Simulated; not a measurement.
**A computed series for SrO: response to strain**

Consider SrO in the rock salt structure (space group Fm-3m, No. 225; a = 5.195 Å). Axes: x, y, z lie along the cube axes.

Strains are applied to the cell and any free atomic positions relax; under stress the whole cell relaxes.

Method: PBE (plane waves to 420 eV, PAW, no spin-orbit coupling).

Notes on the quantities. energy relative to the base: free energy F.

| change | energy relative to the base | band gap | electron mass | shortest interatomic distance |
|---|---|---|---|---|
| base | 0 meV/atom | 3.33 eV | 1.2 mₑ along k, 0.41 mₑ across (at X) | 4.909 bohr |
| isotropic strain −4.77 % | +112 meV/atom | 3.20 eV | 1.2 mₑ along k, 0.37 mₑ across (at X) | 4.674 bohr |
| isotropic strain +1.33 % | +7.0 meV/atom | 3.34 eV | 1.2 mₑ along k, 0.42 mₑ across (at X) | 4.974 bohr |
| isotropic strain +1.63 % | +10 meV/atom | 3.34 eV | 1.2 mₑ along k, 0.42 mₑ across (at X) | 4.989 bohr |
| isotropic strain +2.60 % | +26 meV/atom | 3.28 eV | 0.33 mₑ (at Γ) | 5.036 bohr |
| isotropic strain +4.38 % | +69 meV/atom | 2.96 eV | 0.32 mₑ (at Γ) | 5.124 bohr |
| uniaxial stress, 8 GPa compression along z | +18 meV/atom | 3.04 eV | 1.2 mₑ along k, 0.40 mₑ across (at X) | 4.694 bohr |
| uniaxial stress, 5 GPa compression along z | +7.7 meV/atom | 3.14 eV | 1.2 mₑ along k, 0.41 mₑ across (at X) | 4.762 bohr |
| tensor shear ε_xy = −0.88 % | +0.9 meV/atom | 3.30 eV | 1.2 mₑ along k, 0.41 mₑ across (at X) | 4.909 bohr |
| uniaxial stress, 1 GPa tension along z | +0.4 meV/atom | 3.31 eV | 1.2 mₑ along k, 0.41 mₑ across (at X) | 4.900 bohr |

Effective masses come from finite differences of ±0.01 Å⁻¹. Along k means along the line from Γ to the band edge. Stability under load was not tested beyond the relaxation.

The program is a code for electronic structure.
